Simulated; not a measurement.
Take BaHfO3 in the cubic perovskite structure (space group Pm-3m, No. 221; a = 4.206 Å) as the base. Axes: x, y, z lie along the cube axes.

Perturbation: compressive biaxial strain of 3.00 % in the plane normal to [001], as in epitaxy on a mismatched substrate; the out-of-plane cell vector and the atoms relax.

Level of theory: DFT with PBE, PAW potentials and a 420 eV plane-wave cutoff, no SOC.

**Question.** Give the band edges at the high-symmetry points of the new zone, measured from its valence-band maximum.

**Answer.** 
| point | valence edge (eV) | conduction edge (eV) |
|---|---|---|
| Γ | -0.09 | 3.57 |
| X | -0.42 | 4.10 |
| M | -0.03 | 6.50 |
| Z | -0.37 | 4.21 |
| R | -0.19 | 6.09 |
| A | 0.00 | 6.05 |

The gap is 3.57 eV, indirect, A → Γ.

With Hf present, leaving out spin-orbit coupling can change the band edges. Stability against distortions was not tested. k-point labels follow each cell's own Brillouin zone.
